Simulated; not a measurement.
## Resistivity and coupling across 8 crystals of space group P6_3/mmc

All by PBEsol, DFPT electron-phonon coupling, linearised Boltzmann equation; geometry: relaxed with this functional, without spin-orbit coupling.

```tsv
Metal	λ_tr	ħω_p (eV)	2π λ_tr k_BT/(ħ ε₀ ω_p²) (μΩ·cm)	Boltzmann ρ at 300 K
CuSn	0.323	8.15	5.9	5.7 μΩ·cm
PtSn	0.357	7.26	8.2	8.9 μΩ·cm
NiSb	0.330	6.37	9.8	8.9 μΩ·cm
PtBi	0.479	7.12	11.4	11.4 μΩ·cm
AuSn	0.514	7.32	11.6	11.4 μΩ·cm
PdBi	0.477	6.96	11.9	11.7 μΩ·cm
PdSb	0.576	6.71	15.4	14.7 μΩ·cm
NiS	0.873	4.84	45	42 μΩ·cm
```

### Question
How well does the high-temperature formula give the resistivity, and how does the resistivity go with each factor?

### Answer
The Boltzmann value is 0.97 times the estimate in the median (0.91 to 1.09). The resistivity follows λ_tr closely (rank correlation 0.88) and the plasma energy loosely and inversely (-0.71). Ratios under 1 arise where phonon energies aren't small against k_BT and because the solution lets the distribution adjust. Lowest: CuSn (P6_3/mmc); highest: NiS (P6_3/mmc).

Metals; harmonic phonons alone scatter; means over directions. Halving the electron mesh moves these values by up to 8 %; q meshes are mostly untested. Some of the runs warned that the eigensolver left states short of its tolerance. Spin-orbit coupling is left out.

Formula and space group known from diffraction (Crystallography Open Database), not checked to be the room-temperature form: AuSn (P6_3/mmc), CuSn (P6_3/mmc), NiS (P6_3/mmc), NiSb (P6_3/mmc), PdBi (P6_3/mmc), PdSb (P6_3/mmc), PtBi (P6_3/mmc), PtSn (P6_3/mmc). Treated as nonmagnetic (a ferromagnetic start lost its moment, other orders weren't tried): NiS (P6_3/mmc), NiSb (P6_3/mmc). The missing spin-orbit coupling matters most for AuSn (P6_3/mmc), PdBi (P6_3/mmc), PtBi (P6_3/mmc), PtSn (P6_3/mmc).
